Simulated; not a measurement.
Reference: TlCl (Fm-3m), PBEsol+D3BJ, rigid bands (plane waves, PAW, scalar-relativistic); axes and stresses refer to this cell.

```yaml
crystal:
  lattice:
    - [0.00000, 3.19527, 3.19527]
    - [3.19527, 0.00000, 3.19527]
    - [3.19527, 3.19527, 0.00000]
  atoms:
    - { symbol: Tl, position: [0.00000, 0.00000, 0.00000] }
    - { symbol: Cl, position: [0.50000, 0.50000, 0.50000] }
```

The band gap is 2.20 eV and the Seebeck coefficient, p-type 1e19 cm⁻³ is 313 μV/K. The electron conductivity mass is 0.35 mₑ.

Problem. Change: spin-orbit coupling switched on. What happens to band gap, Seebeck coefficient, p-type 1e19 cm⁻³, electron conductivity mass?

Solution. band gap drops to 1.98 eV; Seebeck coefficient, p-type 1e19 cm⁻³ moves little, to 310 μV/K; electron conductivity mass moves little, to 0.36 mₑ.

Masses are for dilute carriers at 300 K, harmonic means over directions unless an axis is named. Seebeck coefficients are for the stated density at 300 K, with one relaxation time for all states and whether or not that doping can be reached. Spin-orbit coupling is left out unless a row names it; without it the gap and masses of crystals with these elements can be far off. 

TlCl (Fm-3m) is not the form stable at room temperature and pressure; it is a metastable, high-pressure, high- or low-temperature or hypothetical form. PBEsol with a dispersion correction tends to overbind, so the cell can be several per cent short, in bad cases over ten, which usually narrows a gap: TlCl (Fm-3m).
